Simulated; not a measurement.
Data:

```
BeTe
1.0
    3.94758     0.00000     0.00000
   -1.97379     3.41870     0.00000
    0.00000     0.00000     6.51924
Be Te
2 2
Cartesian
  1.97379   1.13957   3.26457
  0.00000   2.27914   0.00495
  1.97379   1.13957   5.69939
  0.00000   2.27914   2.43976
```

The numbers are results of PBEsol with spin-orbit coupling, rigid bands (plane waves, PAW), not measurements. Condition of this run: spin-orbit coupling switched on. Geometry: cell and atoms relaxed with PBEsol.

What conductivity effective mass do dilute holes have at 300 K?

0.31 (x), 0.31 (y), 0.78 (z) mₑ.

Predict the electron conductivity mass (n e² τ/σ) at 300 K, by direction if it differs.

0.28 (x), 0.28 (y), 1.08 (z) mₑ.

And the band gap?

1.80 eV at this level; semilocal functionals usually fall short of the measured gap.

Rigid bands, one relaxation time for all states, no polarons.

BeTe (P6_3mc) is not the form stable at room temperature and pressure; it is a metastable, high-pressure, high- or low-temperature or hypothetical form.
